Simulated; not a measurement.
Starting geometry of a relaxation of a model of amorphous silicon (Si₆₄), as a machine-learned potential (CHGNet) and a short ab initio anneal left it, thermal displacements included (the thermostat lags, so the frame can be far hotter than the set 300 K). It is a model cell: composition and starting density were chosen by hand, and all elements were melted together.

```xyz
64
Lattice="10.8127 0.0000 0.0000 0.0000 10.8127 0.0000 0.0000 0.0000 10.8127" Properties=species:S:1:pos:R:3 pbc="T T T"
Si     0.4463     4.3867     8.5328
Si     9.6804     0.7676     5.9436
Si     1.0237    10.2542     4.9685
Si     9.4594     5.6368     7.2952
Si    10.5536     3.2364     1.8610
Si     4.3844     8.9343     6.6900
Si     2.4068     9.6600     0.6510
Si    10.4375     0.8730     9.7319
Si     6.3950     9.4177     5.0529
Si     7.8071     3.9274     6.8804
Si     4.6709     8.2104     3.6288
Si     3.8713     3.6285     6.8439
Si     2.7211     8.3530     4.9055
Si     8.7839     4.5641     2.9553
Si     1.7724     9.9630     8.0678
Si     8.1874     7.9262     5.6129
Si     9.3235     6.8849     3.6507
Si     8.7724     6.2713     9.6354
Si     9.5739    10.2973     2.3208
Si     1.1757     2.0488     3.3278
Si     3.1718     4.4211     0.4980
Si     6.7365     6.2560     6.3710
Si     5.2386     8.9672    10.3602
Si     8.0846     3.8427     9.8379
Si     9.3291     1.3067     0.8898
Si     1.6862     7.8261    10.3263
Si     1.6903     1.7241     8.1141
Si     1.6942     4.4960     3.3874
Si     1.6440     2.9062     5.4390
Si     5.0388     1.1859     2.0556
Si     5.2369     7.4083     8.0725
Si     4.4192     9.6423     1.5719
Si     6.9682     1.4887     0.7908
Si     2.2571     6.3688     6.3994
Si     2.7057     4.3855     8.7869
Si     6.8548    10.6320     9.8719
Si     2.6345     0.8436     6.0880
Si     6.0869     2.0721     4.1713
Si     5.5016     4.5935    10.5725
Si     7.3369     4.3301     4.6214
Si     6.5306     6.8155     9.9270
Si     5.4950     5.9218     4.1334
Si     0.9244     7.5204     3.3929
Si     4.8951     1.2375     6.3280
Si     9.1189     9.4398     9.4601
Si     2.9783     2.2509     1.3884
Si     3.1167     6.6318     8.5016
Si     3.4922     5.0012     4.8396
Si     2.0278     0.8883    10.4095
Si    10.0808     3.1070     5.9597
Si     5.8803     3.5351     8.4482
Si    10.1456     7.6364    10.8123
Si     1.8686     6.0498     1.4510
Si     0.6024     8.0739     7.0077
Si     8.8472     8.3144     1.8036
Si     9.4186     2.4825     8.3194
Si     7.2057     3.8932     1.1848
Si     6.5178     1.3733     8.1194
Si     7.7847     0.3741     4.4375
Si     3.8930    10.2579     8.5257
Si     9.3272     9.4901     7.0624
Si     1.0616     9.9270     2.6381
Si     0.0369     5.6319     5.4465
Si     0.2832     4.8114    10.7790
```

These are PBE, scalar-relativistic without spin-orbit coupling (plane waves to 420 eV, PAW) values and carry that method's errors. Sampling: one k-point at (1/4, 1/4, 1/4); Fermi-Dirac width 0.05 eV; no spin polarisation. The cell may change its volume and shape.

Neighbours within Si-Si 2.68 Å count as bonded.

Question: What does the relaxation do?

Answer: The energy falls by 179 meV/atom in 28 steps, and the largest force component goes from 2.24 to 0.019 eV/Å. The run converged. The volume changes by -0.8 %, to 1254.2 Å³ (the energy change holds a step of up to some meV/atom where a fresh plane-wave basis is taken at the new cell). The cell also shears clearly away from its cubic shape, as so small a model can: its vectors become (10.83, 0.11, -0.14), (0.11, 10.97, -0.69) and (-0.14, -0.69, 10.60) Å. Stress components of up to 0.03 GPa stay. Mean coordination at one set of cut-offs (metal atoms count anions alone where O, N, F or Cl are present): Si 3.97 to 4.09.

Question: How do the atoms move (Å, apart from the cell's own change and a common shift)?

Answer: 
```tsv
atom	dx	dy	dz
Si1	0.45	-1.28	0.39
Si50	0.07	-0.49	1.05
Si54	0.31	0.81	-0.57
Si27	0.64	-0.49	0.59
Si64	-0.14	-0.86	0.37
Si24	0.75	0.47	0.30
Si56	-0.64	-0.28	0.48
Si10	-0.50	0.60	-0.22
Si49	-0.37	0.12	0.69
Si41	0.46	0.35	0.49
Si4	0.08	-0.65	-0.33
Si39	0.23	0.68	0.12
Si63	0.39	-0.51	-0.18
Si25	-0.40	-0.27	0.43
Si62	-0.50	-0.35	0.18
Si19	-0.54	-0.27	0.18
Si40	-0.45	-0.33	-0.28
Si52	-0.09	0.30	-0.54
Si44	0.10	0.53	-0.27
Si55	-0.16	-0.44	-0.34
Si18	0.08	-0.04	-0.56
Si5	-0.26	-0.40	0.31
Si6	0.06	0.46	-0.30
Si26	-0.14	0.42	-0.31
Si31	-0.39	0.32	-0.15
Si53	-0.27	-0.44	0.02
Si7	-0.26	0.09	0.43
Si15	0.03	-0.19	0.46
Si11	0.28	-0.12	-0.37
Si51	0.14	0.45	0.05
Si34	-0.29	0.34	-0.16
Si21	0.36	0.19	-0.23
Si46	0.22	0.39	0.13
Si12	0.34	0.31	0.00
Si8	-0.26	-0.02	0.38
Si22	-0.28	0.36	0.04
Si60	0.29	0.28	0.08
Si23	0.28	0.10	-0.27
Si37	0.09	0.35	0.14
Si13	0.22	-0.18	-0.25
Si45	0.01	0.30	-0.22
Si36	0.05	0.16	-0.33
Si29	-0.32	0.03	0.10
Si28	0.26	-0.18	-0.07
Si20	0.24	-0.11	-0.18
Si2	0.05	-0.30	-0.01
Si3	0.12	0.27	0.06
Si47	-0.29	0.07	0.01
Si38	0.04	-0.26	-0.13
Si33	-0.17	0.18	-0.13
Si61	0.12	-0.21	-0.15
Si43	-0.07	-0.14	-0.22
Si58	-0.02	0.26	-0.04
Si17	-0.03	-0.11	-0.20
Si48	0.10	0.17	0.12
Si57	0.06	0.11	-0.17
Si16	-0.10	-0.09	-0.14
Si59	0.00	-0.18	-0.02
Si9	-0.04	-0.11	-0.13
Si14	-0.07	-0.10	0.10
Si32	0.06	-0.09	-0.09
Si30	-0.05	-0.09	-0.09
Si35	0.09	0.04	-0.05
Si42	0.04	0.03	0.02
```
